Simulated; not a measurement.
## TiAl (1 0 1) on monoclinic HfO2 (1 0 0) (film strained to the substrate, faces as cut)

A periodic stack without vacuum, TiAl (1 0 1) on monoclinic HfO2 (1 0 0) (film strained to the substrate, faces as cut): substrate slab Hf12O24, film Ti8Al8, surface cells [[0, 1], [-1, 0]] and [[2, 0], [0, 1]], film strained by -5.3 and +5.2 %, faces O/O and AlTi/AlTi as cut (like faces can put a slab off its formula).

The start was prepared with a machine-learned potential, and the result is one local minimum, with the in-plane cell held and forces under 0.04 eV/Å; the film can end far from its bulk form.

Method: PBE (plane waves to 420 eV, PAW). Spin–orbit coupling is left out; the runs are not spin-polarised; PBE gaps are too small against experiment. Its k-point mesh 5×5×1, Fermi–Dirac width 0.05 eV.

The interface area comes out as 27.9 Å² and the period comes out as 25.39 Å. The gaps between the outermost planes at the two interfaces comes out as 1.90 and 1.90 Å. The Hf–Ti contacts across the interfaces within 1.22 times the sum of covalent radii is 8, mean 3.26 Å. The Al–Hf contacts across the interfaces within 1.22 times the sum of covalent radii comes out as 4, mean 3.05 Å and the O–Ti contacts across the interfaces within 1.22 times the sum of covalent radii is 4, mean 1.92 Å.

```
CELL_PARAMETERS angstrom
      5.35246     0.00001     0.01081
      0.00012     5.21214    -0.01292
      2.72852    -2.23266    25.40519
ATOMIC_POSITIONS crystal
  Hf 0.26760 0.50614 0.18042
  Hf 0.99637 0.40059 0.07125
  Hf 0.49580 0.94345 0.07155
  Hf 0.76762 0.93243 0.18039
  O  0.45636 0.78229 0.14181
  O  0.79842 0.11002 0.10841
  O  0.29823 0.26690 0.10836
  O  0.95606 0.62149 0.14167
  O  0.49174 0.24260 0.21501
  O  0.74633 0.63919 0.04383
  O  0.24414 0.68237 0.04366
  O  0.99161 0.22640 0.21503
  Hf 0.00909 0.59769 0.38090
  Hf 0.73611 0.46936 0.27064
  Hf 0.23608 0.04890 0.27063
  Hf 0.50894 0.01812 0.38089
  O  0.20226 0.86938 0.33963
  O  0.54297 0.19751 0.31180
  O  0.04302 0.35726 0.31180
  O  0.70216 0.70987 0.33966
  O  0.22995 0.32883 0.41510
  O  0.51506 0.73792 0.23633
  O  0.01508 0.75004 0.23625
  O  0.73003 0.31718 0.41520
  Hf 0.74806 0.66660 0.58038
  Hf 0.47774 0.56096 0.47107
  Hf 0.97733 0.13484 0.47113
  Hf 0.24912 0.12336 0.57986
  O  0.94632 0.95763 0.54309
  O  0.28952 0.28409 0.50958
  O  0.78965 0.44622 0.50973
  O  0.44666 0.79997 0.54307
  O  0.99895 0.42803 0.60750
  O  0.25338 0.82411 0.43642
  O  0.75349 0.84090 0.43641
  O  0.50073 0.38513 0.60778
  Ti 0.95567 0.43666 0.68265
  Ti 0.44936 0.42355 0.68339
  Al 0.69352 0.93550 0.69202
  Al 0.19349 0.95014 0.69033
  Ti 0.89518 0.18132 0.78205
  Ti 0.39629 0.17354 0.78213
  Al 0.64843 0.66879 0.77836
  Al 0.15012 0.67189 0.77707
  Ti 0.85180 0.88571 0.86931
  Ti 0.35044 0.89352 0.86944
  Al 0.59699 0.39525 0.87439
  Al 0.09814 0.39814 0.87313
  Ti 0.79066 0.63282 0.96869
  Ti 0.29693 0.64188 0.96811
  Al 0.55322 0.11711 0.96113
  Al 0.05311 0.13169 0.95947
```
